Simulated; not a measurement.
Formation energies carbides, borides, silicides and germanides

Each is the energy of the compound less that of its elements in their usual solids (graphite, black P, α-B, solid Br, I and Hg) or diatomic gases, per atom. Values in eV/atom.

Computed with an electronic-structure code (plane waves, PAW), its PAW set soft_1, cutoff 420 eV, 500 eV for r2SCAN. The structures are at rest with PBE+D3(BJ); other levels are single points on them. Neutral cells; Fermi-Dirac smearing of at most 0.10 eV in the solids, energies taken to zero width. The lattices are those relaxed with PBE+D3(BJ), so at other levels the solids can be strained, which adds to the spread. A dispersion term (D3(BJ), or D4 for r2SCAN) was computed beside PBE and r2SCAN (none beside PBEsol) and is taken off wherever the name lacks it. Nuclei at rest; no vibrational terms. The structures are the rest points that the relaxations reached, not proven lowest. The runs are scalar-relativistic, without spin-orbit coupling. Spin states are those reached from the starting moments, not proven ground states. † marks rows with a model cell or a structure that isn't matched here to a measured phase.

| system | PBE | PBE+D3(BJ) | r2SCAN | r2SCAN+D4 | PBEsol |
|---|---|---|---|---|---|
| Ti3CuC2 (P6₃/mmc); no spin † | -0.59 | -0.61 | -0.67 | -0.69 | -0.63 |
| WSi12 (P6/mmm); no spin † | 0.37 | 0.34 | 0.46 | 0.45 | 0.32 |
| Ta4C3 (R-3m) † | -0.64 | -0.67 | -0.72 | -0.73 | -0.70 |
| NiC (rock salt); no moments † | 1.08 | 1.07 | 1.03 | 1.02 | 1.02 |
| ZrC (rock salt) | -0.87 | -0.92 | -1.01 | -1.03 | -0.92 |

Shifts between the levels in this table:
- PBE+D3(BJ) less PBE: mean -0.03, median -0.03, from -0.05 to -0.01 eV/atom.
- r2SCAN less PBE: mean -0.06, median -0.08, from -0.15 to 0.09 eV/atom.
- r2SCAN+D4 less PBE: mean -0.07, median -0.09, from -0.17 to 0.07 eV/atom.
- PBEsol less PBE: mean -0.05, median -0.06, from -0.06 to -0.04 eV/atom.

The five rows are a draw from the systems computed at all these levels, not a survey.

The program is a first-principles code.
